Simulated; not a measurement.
Input and output of a self-consistent single point for ZnTe (R3m, 2 atoms in the cell) (unnamed code).

Method of the run: PBE (plane waves, PAW; the unnamed code).

The change in words: lattice scaled by 0.98; kpoints.mp_grid.grid: 7 7 7 → 8 8 8. Reference geometry:
```
ZnTe
1.0
    0.00000     3.04085     3.04085
    3.04085     0.00000     3.04085
    3.04085     3.04085     0.00000
Zn Te
1 1
Cartesian
  0.02887   0.02887   0.02887
  1.52042   1.52042   1.52042
```

Reference input (self-consistent single point, DFT, PBE, plane waves, default PAW files): basis.ecutwfc = 420 eV; kpoints.mp_grid.grid = 7 7 7; hamiltonian.xc = pbe; hamiltonian.pseudopotentials = {kind: paw} (the program's default PAW files); scf.occupations.method = fermi_dirac; scf.occupations.width = 0.05 eV. This run's input differs from it in these lines:

Unnamed-code input:
```diff
@@ -2,5 +2,5 @@
   lattice:
-    - [0.000000, 3.040850, 3.040850]
-    - [3.040850, 0.000000, 3.040850]
-    - [3.040850, 3.040850, 0.000000]
+    - [0.000000, 2.980033, 2.980033]
+    - [2.980033, 0.000000, 2.980033]
+    - [2.980033, 2.980033, 0.000000]
   atoms:
@@ -12,3 +12,3 @@
   mp_grid:
-    grid: [7, 7, 7]
+    grid: [8, 8, 8]
 hamiltonian:
```

Output (repeated stretches shortened):

```
SCF iter   1: F=—  HF=-10299.814000 eV  |F-HF|=—  |Δ(HF+E_count)|=         —  Δρ=7.96e-4  dr2=4.92e-4  ethr=1.77e-3  ⟨swp⟩=5.8  Hψ=6349  notcnv=0
all-band conjugate gradients solve this SCF's bands
preconditioner: auto → none
SCF iter   2: F=—  HF=-10299.813368 eV  |F-HF|=—  |Δ(HF+E_count)|=   6.32e-4  Δρ=4.73e-4  dr2=1.00e-4  ethr=1.76e-6  ⟨swp⟩=2.0  Hψ=2611  notcnv=0
SCF iter   3: F=—  HF=-10299.813398 eV  |F-HF|=—  |Δ(HF+E_count)|=   2.99e-5  Δρ=3.18e-4  dr2=2.89e-5  ethr=3.59e-7  ⟨swp⟩=2.0  Hψ=1770  notcnv=0
SCF iter   4: F=—  HF=-10299.813387 eV  |F-HF|=—  |Δ(HF+E_count)|=   1.06e-5  Δρ=7.01e-5  dr2=2.45e-6  ethr=1.03e-7  ⟨swp⟩=2.0  Hψ=1683  notcnv=0
SCF iter   5: F=—  HF=-10299.813388 eV  |F-HF|=—  |Δ(HF+E_count)|=   1.00e-6  Δρ=3.54e-5  dr2=3.88e-7  ethr=8.74e-9  ⟨swp⟩=2.0  Hψ=2080  notcnv=0
SCF iter   6: F=-10299.813389 eV  HF=-10299.813389 eV  |F-HF|=7.66e-8  |Δ(HF+E_count)|=   9.53e-7  Δρ=1.07e-5  dr2=3.79e-8  ethr=3.57e-10  ⟨swp⟩=6.3  Hψ=5397  notcnv=0
SCF 1 converged in 6 iterations: F = -10299.813389 eV  dr2 = 3.79e-8
Free energy (F): -10299.813389 eV
Internal energy: -10299.813389 eV  (E = F + TS)
E sigma→0 (E₀):  -10299.813389 eV
Fermi energy:    8.837904 eV
--- Forces (eV/Å), atoms counted from 1 ---
  atom   1  Zn    -0.20117645    -0.20117645    -0.20117645
  atom   2  Te     0.20118020     0.20118020     0.20118020
--- Stress (GPa, compression-positive) ---
        6.097273       0.732575       0.732575
        0.732575       6.097273       0.732575
        0.732575       0.732575       6.097273
  P = ⅓ Tr σ = 6.0973 GPa (60.973 kbar)
  The stress holds the Pulay correction. Without it, at fixed plane waves, as pw.x and ABINIT print it: P = 6.0424 GPa
```

The run converged in 6 iterations. Against the reference run the free energy goes up by 41.6 meV/atom, the pressure goes from 2.37 to 6.10 GPa, the largest force goes from 0.291 to 0.348 eV/Å and the gap on the mesh goes from 1.260 to 1.559 eV.

The starting cell has typed, rounded lattice constants, without a prior relaxation at this level. Its lattice was rescaled by up to half a per cent. One atom was moved a little off its site on purpose. For this run, on top of that: lattice scaled by 0.98. Spin-orbit coupling is off. With a pressure of about 6 GPa the cell is away from its equilibrium volume at this level. The unnamed code's pressure includes its estimate of the finite-basis (Pulay) stress.
